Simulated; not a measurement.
Surface energy of the (30-31) surface of hcp Mg in its 1x1 cell, outermost plane spacing 0.45 Å in the ideal cut, worked from total energies, which count from the potentials' own zero.

All values below come from r2SCAN, at the PBE geometry (plane waves to 500 eV, PAW).

Set-up: 24 atoms, 10.5 Å thick at the start (thin: gaps and levels are the slab's own); mesh 12x3x1; 0.1 eV smearing; dipole correction on; single point; on the structure that PBE left under its start's symmetry; no spin, no spin-orbit, no U.

```tsv
quantity	value
slab, Mg24	-46229.2588 eV
bulk cell, Mg2, on the slab's in-plane mesh	-3852.8097 eV
area of one face	50.488 Å²
```

Q: What surface energy follows, as the mean over the slab's two faces?

A: the slab holds N = 12 bulk cells, so E(slab) − N·E(bulk) = 4.458 eV. Divided by 2A = 100.98 Å² this is 44.1 meV/Å², and with 1 eV/Å² = 16.02 J/m², γ = 0.71 J/m².
